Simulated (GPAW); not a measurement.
**σxx against uniaxial strain in rock-salt PbSe (space group 225): C11 (GPAW, PBE)**

```
CELL_PARAMETERS angstrom
      0.00000     3.10496     3.10496
      3.05838     0.00000     3.10496
      3.05838     3.10496     0.00000
ATOMIC_POSITIONS crystal
  Pb 0.00000 0.00000 0.00000
  Se 0.50000 0.50000 0.50000
```

Level of theory: PBE, GPAW PAW datasets PBE (gpaw-data 1.0.1) (plane waves; GPAW 25.7.0). Settings: mode = pw; ecut = 585 eV; xc = PBE; kpts = 10 10 10; mesh shift (steps) = 0 0 0; occupations.name = fermi-dirac; occupations.width = 0.01 eV; nbands = -4; convergence.density = 1e-06 e/electron; convergence.energy = 1e-06 eV/electron; convergence.bands = -2; symmetry.symmorphic = false; symmetry.tolerance = 0.0005; maxiter = 120. The cell above is the first row's. The rows stretch one cube axis (x) by the strain ε and hold the other two. Stress is positive in tension. In all rows fractional positions and the k mesh are held.

| ε (%) | σxx (GPa) |
|---|---|
| -1.5 | ? |
| -1.0 | -1.25 |
| -0.5 | -0.61 |
| 0.0 | 0.00 |
| 0.5 | 0.56 |
| 1.0 | 1.08 |
| 1.5 | 1.57 |
| 2.0 | 2.03 |

Q: Fit σxx against ε with a parabola, and predict the withheld value at ε = -1.5.

A: Least squares gives σxx = -0.006 + 1.1667·ε - 0.0752·ε². Residuals (row less fit): -0.002, -0.002, 0.006, 0.001, -0.006, -0.005, 0.003; standard error 0.005 (degrees of freedom: 4). The slope at ε = 0, 1.1667 GPa per cent, gives C11 ≈ 100 × 1.1667 = 117 GPa, for the static lattice. At the withheld row, σxx = -0.006 + 1.1667 × (-1.5) - 0.0752 × (-1.5)² = -1.925 GPa. The calculation gives -1.93 GPa, which the fit meets to the printed digits. The row lies outside the fitted rows, so this is an extrapolation. From the scatter of the fitted rows alone, a prediction at this place has a standard error of 0.010 GPa, so the miss is 0.5 times that.

Carrying the step between the two nearest rows on in a straight line would have given -1.89, off by 0.04; series whose last step already gives the withheld value aren't shown. The reference cell has the volume at which an earlier scan in this program and functional put its minimum by a fit. The runs keep the symmetry of the cell, so they don't test it for distortions. The unstrained cell stands at a pressure of 0.00 GPa, and the constants belong to that pressure. By symmetry this strain leaves no force on the atoms; the largest in the rows is 0.000 eV/Å. Spin-orbit coupling is off. Cutoffs and mesh are single choices, not tested for convergence of this quantity. Series with a scatter that would blur these digits, or in which a gap closes, are not shown. Strain series were run only where this level's volume lies within 10 % of a first guess from the measured size.
